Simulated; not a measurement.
Step 3 of the relaxation of H on the O site in corundum, charge 0: positions (Å) and forces (eV/Å). The numbers are results of PBE, PAW (plane waves to 420 eV), not measurements. 2×2×2 Γ-centred k-points, spin-polarised from a moment of 1 μB. The relaxation began from the geometry relaxed at the charge before, with small random moves.

```
120
Lattice="9.6175 0.0000 0.0000 -4.8088 8.3290 0.0000 0.0000 0.0000 13.1251" Properties=species:S:1:pos:R:3:forces:R:3 pbc="T T T"
Al    -0.0047    -0.0419     1.8854   -0.3276   -0.0106    0.0036
Al     0.0431    -0.0072     4.6617    0.0278    0.1425    0.0963
Al     0.0054    -0.0029     8.4994    0.0156    0.0462    0.0448
Al    -0.0016    -0.0037    11.1797    0.0269   -0.0129    0.0699
Al    -0.0013     2.7745     0.2539   -0.0451    0.0373   -0.0694
Al     0.0160     2.8037     4.1761    0.3543    0.0317    0.1755
Al    -0.0023     2.7786     6.8463    0.1487   -0.1112   -0.2478
Al    -0.0005     2.7744    10.6885    0.0211   -0.0176    0.0565
Al     2.3845     1.4095     2.4376   -0.0236   -0.1224    0.0296
Al     2.4125     1.3953     6.3215   -0.0221   -0.0132   -0.0007
Al     2.4078     1.3858     9.0024   -0.0212    0.0474   -0.0282
Al     2.4116     1.3881    12.8695   -0.0642   -0.0511    0.1213
H     -0.7323     1.2693     3.2747   -0.2709    0.4040    0.0167
O     -1.6677     2.8899     9.8427   -0.0122   -0.0227   -0.0116
O     -0.7354     1.4978    12.0267    0.0343    0.0527   -0.0384
O     -1.4693     2.7832     5.4700   -0.1491   -0.0487    0.0385
O      1.4082     0.0353     3.2856    0.3258   -0.1613   -0.0264
O      0.7396     1.2733     9.8453   -0.0138   -0.0159   -0.0094
O      0.7422     1.5046     5.4890    0.3043   -0.0097    0.5844
O     -0.7376     4.0474    12.0308    0.0108    0.0009    0.0184
O      1.6778     0.1086     7.6594   -0.0338   -0.0056    0.0212
O      0.8909     1.3915     1.1275    0.1203    0.0855   -0.0544
O      1.4697     2.7717    12.0404    0.0058    0.0169   -0.0467
O      0.7459     4.0558     5.4723    0.0126    0.0857    0.0860
O      3.1150     0.1161     1.1046    0.0429   -0.0198   -0.0827
O      1.6734     2.6672     7.6649    0.0246    0.0046    0.0654
O      3.3384    -0.0020     9.8449    0.0088   -0.0022   -0.0106
O      1.6703     2.9048     3.2832    0.1555    0.1407   -0.0070
O      3.8806     1.3895     7.6548    0.0074   -0.0245    0.0022
O      3.1263     2.6600     1.0906    0.0380    0.0612   -0.0039
Al    -2.4021     4.1494     1.9341   -0.0384    0.2630    0.0556
Al    -2.4110     4.1661     4.6138    0.1154    0.0499    0.0667
Al    -2.4035     4.1637     8.5025    0.0062   -0.0181   -0.0015
Al    -2.4022     4.1629    11.1814   -0.0179    0.0071    0.0383
Al    -2.3964     6.9333     0.2352   -0.0729    0.0743    0.1067
Al    -2.3945     6.9442     4.1280   -0.1395    0.0258   -0.0563
Al    -2.3966     6.9361     6.8148   -0.0028    0.0332   -0.0570
Al    -2.4036     6.9378    10.6832   -0.0043    0.0175    0.0662
Al     0.0019     5.5520     2.4291   -0.0458    0.0225    0.0339
Al     0.0076     5.5563     6.3101   -0.0414   -0.0091    0.0239
Al     0.0036     5.5511     8.9979   -0.0151   -0.0056   -0.0412
Al    -0.0051     5.5483    12.8756    0.0030   -0.0026    0.0121
O     -3.1441     5.4508     3.2848    0.0028   -0.0486   -0.0407
O     -4.0710     7.0528     9.8436   -0.0026   -0.0020   -0.0226
O     -3.1402     5.6644    12.0298    0.0365   -0.0348   -0.0571
O     -3.8695     6.9292     5.4731    0.0719    0.0646    0.0105
O     -0.9285     4.1576     3.2796   -0.0799    0.0452   -0.0364
O     -1.6655     5.4383     9.8419   -0.0068    0.0098    0.0007
O     -1.6630     5.6662     5.4639    0.0239    0.0080    0.0212
O     -3.1453     8.2163    12.0408   -0.0080    0.0013   -0.0836
O     -0.7341     4.2763     7.6573   -0.0328    0.0940    0.0650
O     -1.4748     5.5495     1.0927    0.0006   -0.0676   -0.0055
O     -0.9354     6.9414    12.0338    0.0179   -0.0091   -0.0620
O     -1.6723     8.2193     5.4547   -0.0047   -0.0001    0.0591
O      0.7370     4.2809     1.0941   -0.0501   -0.0118   -0.0280
O     -0.7320     6.8266     7.6496    0.0254    0.0239    0.0391
O      0.9331     4.1627     9.8453    0.0144    0.0167    0.0048
O     -0.7463     7.0582     3.2689    0.0199   -0.0149    0.0712
O      1.4757     5.5554     7.6516    0.0291   -0.0078    0.0213
O      0.7259     6.8288     1.0898    0.0167   -0.0424   -0.0204
Al     4.7927    -0.0017     1.9379   -0.0321    0.0396   -0.0060
Al     4.8125     0.0084     4.6225   -0.0604   -0.0830   -0.1159
Al     4.8147    -0.0016     8.4964   -0.0266    0.0046    0.0103
Al     4.8071    -0.0026    11.1774    0.0056   -0.0051    0.0452
Al     4.8045     2.7803     0.2428    0.0236   -0.1065    0.0866
Al     4.8090     2.7715     4.1317   -0.0369    0.0721   -0.0588
Al     4.8099     2.7802     6.8142   -0.0064    0.0171   -0.0610
Al     4.8132     2.7733    10.6845   -0.0290    0.0124    0.0524
Al     7.1842     1.3808     2.3901   -0.1501   -0.2671   -0.2169
Al     7.2078     1.3946     6.3111    0.1210    0.0603   -0.0048
Al     7.2177     1.3858     8.9960   -0.0100    0.0107    0.0080
Al     7.2182     1.3803    12.8507   -0.0951   -0.0964    0.1152
O      4.0610     1.2800     3.2778    0.0129    0.0085    0.0352
O      3.1432     2.8892     9.8467    0.0199   -0.0096    0.0108
O      4.0742     1.4982    12.0321    0.0185    0.0039   -0.0393
O      3.3391     2.7850     5.4722    0.0438   -0.0048    0.0068
O      6.2729     0.0067     3.2744   -0.2074   -0.1482    0.1316
O      5.5461     1.2736     9.8388    0.0221   -0.0094   -0.0274
O      5.5434     1.5036     5.4632    0.0184    0.0449    0.0437
O      4.0729     4.0490    12.0364   -0.0347   -0.0194   -0.0600
O      6.4825     0.1158     7.6459   -0.0001   -0.0195    0.0036
O      5.7379     1.3815     1.0913   -0.1527    0.0996   -0.1375
O      6.2799     2.7748    12.0294    0.0301    0.0019   -0.0268
O      5.5474     4.0540     5.4669   -0.0170   -0.0370    0.0230
O      7.9424     0.1101     1.0667   -0.1131   -0.3644   -0.5197
O      6.4788     2.6614     7.6515   -0.0026    0.0452    0.0418
O      8.1471    -0.0036     9.8426    0.0025    0.0052   -0.0339
O      6.4855     2.8909     3.2780   -0.0379   -0.0552    0.0586
O      8.6857     1.3890     7.6656   -0.0200   -0.0334   -0.0255
O      7.9460     2.6599     1.0963    0.1239    0.0328   -0.1104
Al     2.3986     4.1724     1.9420    0.0688   -0.0600    0.0120
Al     2.4170     4.1805     4.6254   -0.0573   -0.0823   -0.0534
Al     2.4102     4.1695     8.5048   -0.0357   -0.0309   -0.0201
Al     2.4043     4.1605    11.1842   -0.0014   -0.0318    0.0462
Al     2.3900     6.9257     0.2325    0.0958    0.1454    0.0758
Al     2.4098     6.9590     4.1173   -0.1259    0.0763   -0.0080
Al     2.4087     6.9453     6.8034   -0.0417   -0.0724    0.0182
Al     2.4053     6.9374    10.6806   -0.0115    0.0303    0.0727
Al     4.8050     5.5500     2.4427    0.0848    0.0727   -0.0971
Al     4.8153     5.5514     6.3196   -0.0541   -0.0591   -0.0099
Al     4.8143     5.5533     8.9987   -0.0447   -0.0243    0.0058
Al     4.8109     5.5479    12.8704   -0.0170    0.0304    0.1063
O      1.6723     5.4520     3.2832   -0.0284   -0.0017   -0.0400
O      0.7358     7.0534     9.8372    0.0166   -0.0207   -0.0123
O      1.6648     5.6609    12.0293    0.0071   -0.0124    0.0002
O      0.9367     6.9492     5.4677    0.0623    0.0333   -0.0290
O      3.8810     4.1724     3.2860    0.0061   -0.0082    0.0211
O      3.1424     5.4357     9.8437    0.0232    0.0216   -0.0383
O      3.1509     5.6825     5.4582    0.0262    0.0612    0.0793
O      1.6634     8.2078    12.0198   -0.0215    0.0281   -0.0679
O      4.0758     4.2838     7.6533    0.0015   -0.0161    0.0353
O      3.3391     5.5575     1.1032   -0.0358   -0.0148   -0.0350
O      3.8782     6.9338    12.0303   -0.0156   -0.0080   -0.1029
O      3.1542     8.2453     5.4412   -0.0113    0.0226   -0.0287
O      5.5430     4.2721     1.0998   -0.0098   -0.0016   -0.0481
O      4.0743     6.8312     7.6507    0.0150    0.0211   -0.0163
O      5.7426     4.1641     9.8435   -0.0006   -0.0004   -0.0195
O      4.0651     7.1109     3.2762    0.1540   -0.1854   -0.0237
O      6.2845     5.5522     7.6579   -0.0070   -0.0042    0.0033
O      5.5505     6.8152     1.0877    0.0250   -0.0983   -0.0318
```

The cell's energy here lies 0.32 eV above the relaxed end, reached after 17 steps.
